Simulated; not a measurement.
## Amorphous carbon, 512 atoms, cooled at 50 K/ps under 6 GPa

Prepared with Erhart-Albe potential (SiC_Erhart-Albe.tersoff) (LAMMPS): heated to 4700 K at 1.8 g/cm3, cooled to 500 K at 50 K/ps under 6 GPa, released and minimised. Geometry as solved with PBE, support functions at accuracy medium on the grid of 420 eV in the unnamed code.

Geometry partly relaxed: the largest remaining force component is 2.017 eV/Å.

```xyz
512
Lattice="16.64 0.00 0.00 0.00 16.64 0.00 0.00 0.00 16.64" Properties=species:S:1:pos:R:3 pbc="T T T"
C      0.89    13.83    14.90
C     16.29     0.69     2.25
C     16.57     3.05     3.11
C      1.50     6.33     1.99
C      1.38    15.36     5.04
C      2.62    16.10     4.48
C     15.65     2.22    14.67
C      5.10     1.09     6.18
C     15.20    17.12     3.19
C      2.10     1.60     5.75
C      2.69     0.88     4.55
C      4.41     6.47     8.17
C     14.42     0.77     5.84
C     14.92     1.66     6.92
C      0.87     1.06     6.25
C     17.10     5.28     7.83
C     16.02     2.45     9.43
C     16.89     1.84     8.45
C      1.64     1.40     8.77
C      1.75     1.77    11.99
C      2.09    16.64     8.63
C      4.80    16.93    11.88
C     14.85     1.96    11.59
C      2.04     5.23     2.79
C     16.86    14.98    11.25
C     17.29    13.09     9.61
C      1.92     1.73     2.19
C     17.11     1.77     2.52
C      5.87     7.91     1.01
C      2.94     1.47     3.14
C     15.55    16.23    13.00
C      2.19     1.75    17.44
C     17.28     4.90    14.02
C      0.82     9.03     4.59
C      4.65     8.98    13.12
C      2.88     7.57     3.59
C      4.37     9.59     2.00
C      5.58     8.73     2.14
C     15.53    10.45     4.32
C     15.35    10.11     2.94
C      1.61     4.80     4.24
C      3.16     6.64     7.49
C      3.06     8.67     4.60
C      4.49     4.79    13.23
C      1.95     7.51     7.96
C      2.31     4.55    11.21
C      3.01     6.11     6.09
C     17.39     8.03    10.16
C     17.41     2.59    11.38
C      1.03     3.99    11.16
C      0.70     6.62     8.23
C      3.19     8.25    10.05
C     15.43     3.21    13.61
C      1.05     6.21     0.55
C     13.94     9.70    11.15
C     16.46     4.61    11.04
C     13.09     2.42    13.29
C     15.97     4.49    13.48
C      4.09     6.78    14.41
C      1.37     6.67    12.09
C      4.16     5.61     1.34
C      3.99     8.14    14.09
C      4.00     6.56     3.85
C      4.12     6.32    16.76
C      1.56    12.54    17.12
C      4.41    14.53     0.85
C      2.44    11.64     1.38
C      1.23    15.86     0.75
C      1.86     8.59     5.47
C      4.60     6.49     9.59
C     14.59    11.38     4.74
C      5.19    10.17     5.13
C     14.12    10.70     2.47
C     16.30    12.37    10.41
C      3.54    14.13     3.20
C      3.92    12.91     7.69
C      1.93     8.48     9.30
C      1.55     9.91     8.80
C      1.63    12.50     8.83
C      0.91     9.68     7.44
C     14.89     9.58     9.02
C     16.57     7.24     9.31
C     16.53    10.34     6.58
C      4.89    13.60     8.69
C      3.35     6.81    10.46
C      2.72    10.63    13.63
C     15.26     6.74     9.62
C     17.21    11.41    12.54
C      2.06     9.68    14.80
C     17.27     8.88    12.82
C      2.05    11.45    12.69
C      5.51    13.11    15.63
C     17.48     7.97    11.72
C      3.83    10.40     3.04
C      1.19     7.17    14.53
C      2.55    10.45    17.26
C     13.23    14.49    14.69
C      0.58    14.88     2.49
C      1.26    16.14    15.94
C     16.92    15.32     3.93
C      3.24    14.57     1.79
C      5.49    15.52     1.19
C      3.02    12.86     3.65
C     15.45    11.17     7.07
C     12.84    12.93     3.62
C      2.13    14.38     7.16
C      1.61     8.59     6.88
C      2.42    13.13     4.86
C      2.50    13.18     7.93
C      2.02    14.11     5.71
C     12.99    13.64     5.08
C     15.57    14.78     7.43
C     14.19    14.19     7.20
C     15.28    16.34     5.49
C     15.72    16.09     4.15
C      0.85    16.18     6.36
C      5.22    11.36    13.54
C      3.00    11.55    10.41
C      1.75    15.73     7.53
C      1.30    16.03    11.39
C     16.37    12.64    11.97
C     17.17    13.87    12.25
C      2.88    12.20    11.65
C      4.83    15.63    14.25
C      3.64     9.60     0.79
C      4.41    13.69    16.35
C     15.55    14.95    16.10
C     16.88    14.99    15.53
C      4.29     1.47     2.65
C      5.94     4.43     5.56
C      5.98     3.95     4.19
C      4.59     5.64     2.78
C      5.62    16.96     0.74
C      6.44    15.78     2.05
C      5.29     1.57     3.72
C     10.30     5.04    10.10
C      3.82    15.31     4.07
C      4.37     2.21     6.78
C      5.79     4.44    11.31
C      8.28     3.96     5.69
C      4.86     3.25     9.14
C      3.58     3.08     9.66
C      2.97     2.53     6.52
C      2.45     2.64     8.83
C      5.14    13.32    12.28
C      3.11    16.17     9.68
C      5.34    16.85    10.45
C      3.81     4.00    14.21
C      6.15     3.00    14.81
C      6.64     2.08    15.72
C      3.07     2.22    11.99
C      4.80    17.05    14.92
C      3.37    14.89    12.06
C      3.31     4.94     2.19
C      6.06     0.66    15.91
C      8.24     1.99     2.20
C      7.89     2.88     1.19
C      9.98     4.62     3.49
C      4.10     1.31    12.55
C      5.31     5.60     5.95
C      5.62     6.22     7.28
C      6.86     6.65     7.72
C      7.04     5.04     2.24
C      9.18     5.09     0.64
C      8.76     5.39     3.62
C      8.03     7.61     4.85
C      7.04     7.36     9.02
C      8.89     9.81     4.34
C      9.25     6.01     9.47
C      8.21     6.64     7.05
C      8.10     6.42     5.60
C     10.15     8.34     6.12
C      7.02     3.74     6.39
C      6.00     3.58    10.12
C      4.61     4.22    11.90
C      4.61    10.25     9.17
C      3.42     3.50    11.23
C      5.70     8.48    12.10
C      6.93     7.52    12.35
C      9.32    10.11    13.79
C      2.85     4.62    15.06
C     15.03     5.31    12.58
C      2.41     6.02    11.17
C      7.09    10.00    15.54
C      4.45     1.50    13.95
C      3.16     6.09    15.55
C      6.42     6.34    13.26
C      7.83     5.08    14.96
C      7.21     6.33    14.66
C      7.17     7.47     0.51
C      4.66     2.81    14.36
C      4.75     7.58    16.76
C      7.75     6.37     2.73
C      7.25     7.60     3.62
C     10.33    12.57     0.78
C     10.70    12.01     2.13
C      7.69    10.58     4.54
C     10.78     9.80     6.12
C      6.42     8.71     3.33
C      6.38     9.86     4.41
C      5.94     7.13    10.10
C      5.40     8.40    10.76
C      3.97     9.77     4.40
C      7.95    11.94     4.91
C      8.10     6.60     9.94
C      8.98     8.70     8.38
C      1.93    11.10     9.39
C      5.53    10.30     8.02
C      4.30     9.03    10.00
C      4.22    10.33    13.38
C      5.77    12.03    12.40
C     11.24    10.24    12.13
C      4.25    11.48     9.67
C      9.92    10.66    12.52
C      6.66    13.88    15.21
C      8.07    12.34    11.89
C      3.28     8.85    15.15
C      3.88     8.68    16.37
C     10.08     9.73    15.13
C      7.98    13.46    15.12
C      7.42     8.84    14.97
C      9.39    11.77    16.49
C      7.06    11.33    15.39
C      8.27    12.20    15.71
C      2.67    16.09    15.40
C      8.46    16.12    15.91
C      3.43     1.25    16.98
C      4.51     1.17     1.27
C      7.02    16.19    15.47
C      6.52    15.16     4.33
C      1.91    15.06     1.65
C      5.81     4.76     3.05
C      5.09    15.80     4.42
C      5.26     2.79     7.84
C      6.74     2.89     7.45
C      9.41     3.15     5.52
C      6.87     9.83     8.03
C      5.29    16.11     8.14
C      5.22    12.58     9.53
C      4.52    16.47     9.40
C      4.70    12.23     6.81
C      4.83    15.62    12.57
C      3.78    13.39    12.01
C      5.96    17.01     7.12
C     11.76     9.10    12.84
C      6.91    11.36     7.89
C      2.67    15.69    10.90
C      2.57    14.70    13.33
C      5.72    11.89    14.89
C      6.24    15.21    14.85
C     10.90    15.93    13.20
C      7.91     2.25    16.49
C     10.82    15.42    14.62
C      8.92    14.48    12.93
C      3.33    14.98    14.59
C      3.55    17.06    15.77
C      8.82     0.52    16.91
C      9.06     1.59    15.99
C     10.14     1.77    13.41
C     10.67     0.62     1.85
C     10.32    13.28     4.32
C     12.02     2.61     0.95
C      9.84     2.10    14.89
C      6.40     2.58     3.83
C     10.32     3.61     4.51
C     11.72     3.09     4.70
C     11.01     1.18     5.94
C     13.16     5.41     3.22
C     11.00    16.34     2.85
C     12.50    16.75     9.28
C     11.93     1.67     5.04
C     11.56    16.89     6.94
C      7.38    17.46     6.87
C      9.76     2.51    12.30
C      9.37     1.88     7.92
C     11.93     3.44     7.12
C      7.29     1.49     9.46
C     11.73     2.19    10.47
C      6.93     2.64    10.04
C      7.70     4.26    12.88
C     11.12     3.79    14.23
C     10.10     4.46    13.42
C      9.11     3.82    12.74
C     12.74     1.07    10.45
C      9.23    16.06    11.09
C     11.47    16.07    10.18
C     10.91     4.59     2.38
C     11.03     3.42    16.87
C      7.84     4.36     1.33
C      9.44     6.57     1.01
C     10.33     5.82    13.79
C     11.23     8.68     1.10
C     13.93     9.44    15.40
C     13.31    10.14     1.27
C      8.17     7.07     1.43
C     13.36     8.12     2.50
C      8.27     5.22     4.95
C     11.23     7.37     5.70
C     14.59     6.14    15.51
C     14.38     7.27     2.03
C     11.30     6.08     6.31
C     12.59     6.03     4.37
C      9.47     6.23     7.94
C      9.31     7.67     7.38
C      5.00     6.02    13.61
C     12.69     4.36     9.93
C      6.83     5.27    12.08
C     12.02     6.38    11.55
C     10.03     3.61     9.88
C     15.15     4.75    11.20
C      7.08     6.55    11.11
C      9.63     7.71    12.59
C     11.66     5.34    10.53
C      7.15     3.95    14.24
C      9.07     5.26    15.75
C     10.02     6.14    15.12
C     10.57     3.15    15.43
C     13.25     4.31    14.79
C      8.25     9.18    13.74
C     10.54     7.42    17.17
C      7.27     7.48    15.54
C     12.46     9.81     4.15
C     10.36     9.85     1.04
C     10.36    10.68     2.32
C     12.76     8.47     3.83
C     11.18    10.12     4.73
C     10.59    10.87     7.03
C      6.56    12.25    10.04
C      8.98     8.60     5.09
C      9.91    12.08     6.63
C      9.44    12.36     5.22
C     11.26    12.84     3.28
C      8.90    15.36     6.85
C     10.06    14.64     4.61
C      7.53     8.80     8.58
C      9.30    11.59    11.62
C      9.88     9.52     8.78
C     10.67    10.57     8.55
C      9.99    15.14     6.02
C     11.79    14.47     7.70
C     10.87     6.74    12.73
C     11.06    11.47     9.80
C     11.80    10.77    10.90
C      5.65    14.76     8.28
C      8.29     8.10    12.76
C      9.85    10.37    16.44
C      5.82    14.61    12.06
C     13.41    14.91    13.22
C     10.60     7.32    15.77
C     14.34    11.72    13.08
C     10.64     8.44    14.89
C     10.78     8.15    13.38
C     10.98    13.69     0.43
C      9.41    15.37    15.14
C     11.95    14.81    15.20
C     12.10    15.33    12.54
C      5.20    10.91     6.42
C      8.67    16.41     3.24
C      6.99    14.25     5.52
C      7.56    14.76     6.76
C      7.73     1.98     3.54
C      9.06     0.73     1.83
C      8.29     0.97     5.80
C      8.23    17.55     4.29
C      9.66    17.06     8.71
C     12.14     0.88     8.02
C      9.59     1.80     6.28
C      7.77     1.79     8.01
C      6.77    11.92    11.37
C      6.98    12.77     5.57
C      5.09    17.30     4.81
C      7.97    15.31     9.05
C      8.98    15.92     8.23
C      9.77    12.84     7.99
C      6.23    12.02     6.67
C      6.83    16.93    10.19
C      7.08    14.69     8.07
C      8.07    13.70    12.05
C      7.09    14.70    11.53
C      7.77    15.75    10.58
C     11.83    14.66    16.65
C     13.49    10.40    16.53
C      8.84    14.35    14.31
C      9.64    15.59    12.35
C     11.82     1.15     0.93
C      1.38     4.25    15.06
C     15.57    15.68    11.64
C      0.68     3.39    16.02
C     16.60    16.00     1.53
C     14.65     2.23    15.81
C     14.84     3.64    16.36
C     10.42     4.36     1.06
C     12.38    15.88     3.09
C     15.24     3.51     2.57
C     15.30     4.95     1.99
C      0.70     3.91     3.82
C     14.12     2.66     2.63
C     16.43     1.62     7.15
C     12.65     2.41     8.05
C     12.14     5.27     5.49
C     13.58    15.84     8.84
C      2.22     3.42     7.47
C      1.50     4.51     7.02
C     16.10     2.21    10.85
C     12.98    13.08    10.09
C     14.02     0.95    10.96
C     10.46     2.59    10.96
C     14.19     2.48     7.80
C     10.15    16.56    10.11
C     16.66    17.04    13.25
C     14.99     3.37     8.79
C     14.43     2.59    12.75
C     14.92    12.80    12.44
C     16.56     1.17    14.50
C     12.52     1.15    13.65
C     11.21     0.76    13.42
C     14.16     4.73    15.64
C     16.53     9.95     5.17
C     15.34     6.55    16.59
C      1.52    10.15    16.24
C      1.14     2.00    16.40
C      0.73     0.91    15.65
C     15.30     7.72     0.85
C     16.16     4.08    16.56
C     12.34     4.34     2.63
C     16.17     5.44     0.62
C      1.72     7.57     2.80
C      3.04    11.62     2.70
C     12.85     3.18     1.94
C      4.19     6.23     5.19
C     14.37     5.88     2.47
C     10.52     5.44     7.29
C     12.26     3.91     5.76
C     10.76     4.07     7.61
C      9.96     3.19     8.54
C     14.39     8.82    10.19
C     12.31     3.05     9.46
C     14.97     5.50     9.03
C     14.18     6.37    12.95
C     15.81     4.72     8.29
C     14.22     4.47     9.79
C     13.55     8.26    14.50
C     13.09     8.91    13.24
C      1.13     6.22    13.47
C      1.12    17.08    12.28
C     12.53     3.59    13.97
C     14.06     6.96    14.36
C     13.41     6.81    11.68
C      1.16     8.55    14.13
C     16.15     8.82     0.96
C     12.97    11.72    13.50
C     14.43    14.05    15.58
C     16.33     9.22     2.38
C     12.57     8.93     1.54
C      1.67     6.61    15.93
C     12.93    15.17     2.09
C     12.19     7.40     4.64
C     16.78    12.73     0.82
C     14.60    11.91     6.08
C     15.84    12.12    16.46
C      0.73     8.67     3.17
C     13.21    14.76     7.96
C     13.57    11.49     3.65
C      9.95    15.73     3.59
C      7.55    12.11     9.01
C     12.82    11.86    14.75
C     13.82    11.91    10.20
C     13.17    10.80    10.68
C     14.36     7.40    10.51
C     16.57    10.24    12.80
C      9.72    11.95    10.31
C      1.30    14.10    13.43
C     11.75    12.76     9.42
C     15.02    10.15    14.85
C     15.14    10.32    13.31
C      1.92    13.22    15.83
C     15.91    10.78    15.90
C     16.80     9.78    16.56
C     14.15     9.48    12.56
C     13.50    11.77    15.93
C     10.16    10.28     3.78
C     13.81     1.08    15.85
C     13.61    17.13    14.44
C     14.28    16.16    13.62
C     13.75    14.00     2.45
C     16.35    13.58     1.87
C     12.78    17.04    16.92
C     15.43    15.24     0.86
C      7.26    15.68     3.22
C     12.62    15.56     0.71
C     14.98    14.11     1.84
C     14.17     1.37     3.45
C     12.40    15.05     5.34
C     13.85    13.20     6.12
C      2.01     5.19     5.70
C     14.85    15.86     9.38
C     11.41    15.38     6.58
C     12.77    16.07     4.48
C     13.27     0.92     4.76
C     15.89    14.99     8.89
C     15.21    11.78     9.78
C     16.09    15.67     6.52
C     11.09    13.45     8.35
C     14.88    16.42    10.68
C      8.97    12.40     9.11
C     15.19    10.83     8.57
C     13.19    14.14    10.97
C     12.14    15.17    11.19
C      3.19    13.72    15.57
C     14.07    14.03    12.11
C     14.52    12.76    16.12
C     16.77    14.45     9.79
```
